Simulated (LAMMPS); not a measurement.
An MD run on MoS2 (2H), 672 atoms, at 2100 K and 0 GPa, heated as the crystal.

Model: classical MD, pair style rebomos, file MoS.rebomos (LAMMPS).

What does the simulation give for the density, the most common S-Mo-S angle, the enthalpy per atom, the state found?

density: 4.648 ± 0.005 g/cm³; most common S-Mo-S angle: in the 3° bin centred on 82.5° (mean of all 103°); enthalpy per atom: -6.663 ± 0.001 eV; state found: still a layered solid after 21 ps, with every Mo bonded to six S and every S to three Mo; Mo and S drift by nearly the same amount, as when whole layers slide over each other, not as in a melt.
